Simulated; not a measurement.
CdF2: energy against strain

CdF2 (fluorite, Fm-3m, 13.005 Å³/atom and stress up to 0.01 GPa in the relaxed cell, cube axes along x, y and z) under a strain ε along a cube axis (axis z), the other axes held. PBEsol in a plane-wave DFT program (PAW, default set), 420 eV, 11×11×11 Γ-centred mesh, Fermi-Dirac smearing 0.05 eV; ions are relaxed, or left where forces stay under 0.02 eV/Å, within the symmetry of each cell.

Here s stands for strain and y for E less E0.

```csv
strain (%),E less E0 (meV/atom)
-1.50,1.65
-1.00,0.71
-0.50,0.15
0.00,0.00
0.50,0.13
1.00,0.69
1.50,1.57
3.00,?
```

Taking a parabola for y over the 7 complete rows: Least squares gives y = -0.027 - 0.0214·s + 0.7267·s². Residuals (row less fit): 0.010, -0.011, -0.015, 0.027, -0.014, 0.012, -0.006; standard error 0.020 (degrees of freedom: 4). Twice the quadratic coefficient over the volume, 2 × 0.7267 meV × 10⁴ × 0.1602 / 13.005 Å³, is the elastic constant C11 = 179 ± 2 GPa (± standard error of the fit, which holds the terms cut off).

Estimate the missing y (s = 3.00); what did the run itself give?

y = -0.027 - 0.0214 × 3.0 + 0.7267 × 3.0² = 6.449 meV/atom. The calculation gives 6.35 meV/atom, 0.099 meV/atom below the prediction (1.6 % of the range of y in the table). The row lies outside the fitted rows, so this is an extrapolation. From the scatter of the fitted rows alone, a prediction at this place has a standard error of 0.075 meV/atom, so the miss is 1.3 times that.

A polynomial of degree 3 through the 12 other runs of the series gives 6.31 there, closer to the run than the parabola's 6.449, so a smooth further term may account for much of the miss, though the scatter of the fitted rows could also give one of this size. Rows are the converged runs of the series near zero and its far end; series whose fitted rows scatter by over a few per cent of the range, as at a crossing or softening among them, aren't shown in this form, nor equations of state whose B0' disagrees with the runs' pressures. Most that stay on the fit to the last digits aren't either.
